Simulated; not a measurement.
Ge₂Sb₂Te₅ (P-3m1, No. 164, 9 atoms in the cell; start mp-3534), treated with r²SCAN (plane waves, PAW).

Run with plane-wave cutoff 560 eV, 18×18×4 k mesh (along the axes of the cell as run), Fermi–Dirac smearing 0.05 eV, scalar-relativistic PAW data made under PBE.

Cell (relaxed at this level):

Ge₂Sb₂Te₅ is modelled in the trigonal space group P-3m1 (No. 164), Pearson symbol hP9. Cell: a = b = 4.2311 Å, c = 18.2269 Å, α = β = 90.00°, γ = 120.00°. Ge on 2c is surrounded by 3 Te at 2.815 Å and 3 Te at 3.327 Å (octahedral). Sb on 2d has 3 Te at 2.998 Å and 3 Te at 3.174 Å (octahedral). Te1 on 1a has 6 Sb at 3.174 Å (octahedral). Te2 on 2d is coordinated by 3 Sb at 2.998 Å and 3 Ge at 3.327 Å (octahedral). Te3 on 2d is coordinated by 3 Ge at 2.815 Å (trigonal pyramidal). (Neighbours: up to the widest gap in distance over summed covalent radii, below 1.35, at either atom.)

Problem. Estimate the band gap and smallest direct gap on the k points sampled that the calculation returns.

Solution. 
* **band gap**: 0.03 eV (under three smearing widths, so not firm)
* **smallest direct gap on the k points sampled**: 0.03 eV (under three smearing widths, so not firm)

Note: the relaxation could not lower the start's symmetry, so the cell can be a saddle point above a distorted one; the cell has widely spaced layers and the level no dispersion term, so their spacing and the moduli can rest on weak binding.

Spin–orbit coupling is not included; it can close the smallest gap of 0.03 eV.

The computed numbers hold no vibrational or temperature effects.

It cost about 50 core-minutes (a rough figure) of CPU time.

A start named mp-… is a Materials Project structure, which need not be a measured phase. Here Ge sits in the cation layers next to the wide Te–Te gap (the Petrov stacking). The order with Sb there is generally found lower in energy, and real crystals mix Ge and Sb on these sites, so the gap belongs to this ordered model only.
